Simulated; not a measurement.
Start of a relaxation of hexagonal La2O3 (0 0 1) on zinc-blende GaAs (1 1 1) (film strained to the substrate, faces as cut: La ends the film on both sides, which leaves it oxygen-poor, with 4 La to 4 O), prepared with a machine-learned potential:

```yaml
crystal:
  lattice:
    - [4.06279, 0.00000, 0.00082]
    - [2.03139, 3.51848, -0.07415]
    - [0.17831, 0.93348, 24.25086]
  atoms:
    - { symbol: As, position: [0.36860, 0.08132, 0.07824] }
    - { symbol: As, position: [0.76713, 0.39974, 0.21784] }
    - { symbol: As, position: [0.11516, 0.70434, 0.35692] }
    - { symbol: As, position: [0.33845, 0.07112, 0.50265] }
    - { symbol: Ga, position: [0.03026, 0.75262, 0.04079] }
    - { symbol: Ga, position: [0.43508, 0.07083, 0.18398] }
    - { symbol: Ga, position: [0.78815, 0.37025, 0.32020] }
    - { symbol: Ga, position: [0.01585, 0.73513, 0.45652] }
    - { symbol: La, position: [0.27607, 0.09060, 0.70161] }
    - { symbol: La, position: [0.66646, 0.39974, 0.58189] }
    - { symbol: O, position: [0.91402, 0.78138, 0.63936] }
    - { symbol: La, position: [0.33177, 0.10213, 0.94769] }
    - { symbol: La, position: [0.60591, 0.42180, 0.82633] }
    - { symbol: O, position: [0.88524, 0.68591, 0.88996] }
    - { symbol: O, position: [0.26325, 0.07948, 0.79989] }
    - { symbol: O, position: [0.60087, 0.42657, 0.72601] }
```

All values below come from PBE (plane waves to 420 eV, PAW). Spin–orbit coupling is left out; the runs are not spin-polarised. Its k-point mesh 7×7×1, Fermi–Dirac width 0.05 eV.

Held fixed: cell quantities a, b, gamma; free forces relaxed under 0.04 eV/Å.

### Question
What does it relax into, and how much energy is released?

### Answer
The energy falls by 0.314 eV, and the end has space group P1.

```yaml
crystal:
  lattice:
    - [4.06278, 0.00029, 0.01142]
    - [2.03145, 3.51750, -0.11038]
    - [0.24163, 0.64559, 24.18730]
  atoms:
    - { symbol: As, position: [0.38137, 0.05533, 0.08321] }
    - { symbol: As, position: [0.69584, 0.39667, 0.21940] }
    - { symbol: As, position: [0.01411, 0.73686, 0.35582] }
    - { symbol: As, position: [0.33399, 0.07541, 0.49531] }
    - { symbol: Ga, position: [0.05398, 0.71931, 0.04264] }
    - { symbol: Ga, position: [0.36597, 0.06175, 0.18531] }
    - { symbol: Ga, position: [0.68420, 0.40199, 0.32180] }
    - { symbol: Ga, position: [0.00436, 0.74045, 0.45806] }
    - { symbol: La, position: [0.31235, 0.08356, 0.70087] }
    - { symbol: La, position: [0.65883, 0.41235, 0.58244] }
    - { symbol: O, position: [0.98493, 0.74780, 0.63522] }
    - { symbol: La, position: [0.40755, 0.03999, 0.95126] }
    - { symbol: La, position: [0.64090, 0.41926, 0.82632] }
    - { symbol: O, position: [0.92238, 0.77421, 0.88695] }
    - { symbol: O, position: [0.29808, 0.08994, 0.79963] }
    - { symbol: O, position: [0.64343, 0.41808, 0.72563] }
```
